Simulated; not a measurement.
Consider a (110) superlattice of 7 layers of ZnO and 7 of NbN (both in the rock salt type), in-plane lattice that of ZnO; the cell holds Zn7O7Nb7N7 (ZnO and NbN held in this type, which need not be the stable form). NbN is a metal, and barriers are from its Fermi level to the edges of the other layer.

The numbers are results of PBE (plane waves to 420 eV, PAW), not measurements. Scalar-relativistic, without spin–orbit coupling; the runs are not spin-polarised. Its k-point mesh 12×9×2, Fermi–Dirac width 0.05 eV.

Problem. Predict its period and band alignment.

Solution. The period comes out as 22.16 Å and the in-plane lattice vector comes out as 3.062 Å. The strain of bulk NbN held on this lattice, in plane and along the normal is -2.07 %, then +1.95 % and the hole barrier (PBE) is 2.33 eV. That is more than the PBE gap of bulk rock salt ZnO (0.75 eV), which PBE makes too small: the Fermi level lies above ZnO's bulk conduction-band edge, so electrons can spill into the ZnO, and this isn't an ordinary Schottky contact with the Fermi level in the gap.
